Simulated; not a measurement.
# K_Na in rock-salt NaCl

Computed with PBE, PAW (plane waves to 420 eV). A supercell of 64 sites (2×2×2 repeats of a cell of 8 atoms) was used; the energies come from a 2×2×2 shifted sampling of its zone. Site at the start: the Na site. Finite-size correction: monopole term and site-potential alignment. Dielectric constants: PBE linear response of the host. Host gap at this level: 4.99 eV. Finite-size and sampling errors can reach tenths of an eV here. The semilocal functional narrows the gap, so deep levels can fall outside it. Spin–orbit coupling is left out. Each state is the lowest found from its start.

Formation energies E_f are given with the Fermi level at the valence-band maximum. Chemical conditions: Cl-rich (Δμ(Na) = -3.70 eV, Δμ(K) = -4.00 eV, bounded by KCl (Fm-3m); only phases computed here count, gases as isolated molecules at 0 K); Na-rich (Δμ(Na) = 0.00 eV, Δμ(K) = -0.30 eV, bounded by KCl (Fm-3m); only phases computed here count, gases as isolated molecules at 0 K). Reference phases: K: bcc K, Na: bcc Na.

Charges with a result: +1, 0, −1. Others weren't obtained, and one of them could lie lower, also by skipping a charge.

| charge | moment (μB) | point group | largest move off a lattice site (Å) | image correction with alignment (eV) | E_f, Cl-rich (eV) | E_f, Na-rich (eV) |
|---|---|---|---|---|---|---|
| +1* | quenched | – | 0.14 | – | – | – |
| 0 | not spin-polarised | Oh | 0.14 | 0.00 | 0.26 | 0.26 |
| −1* | quenched | – | 0.14 | – | – | – |

* At this level the carrier isn't localised at the defect: at charge +1 holes occupy the valence band; at charge −1 electrons occupy the conduction band. Such a state is shallow or no state of the defect, and this cell gives it no level.

Point groups are those of the whole cell at tolerances of 0.03 and 0.1 Å ("near" where only the looser one holds); none is given for unsettled states.

Starting moments that weren't kept: charge +1 began with 1 μB and ended with 0.0; charge −1 began with 1 μB and ended with 0.0.

Flagged in the runs: a doubtful potential alignment.

All states together cost very roughly 110 core-minutes.
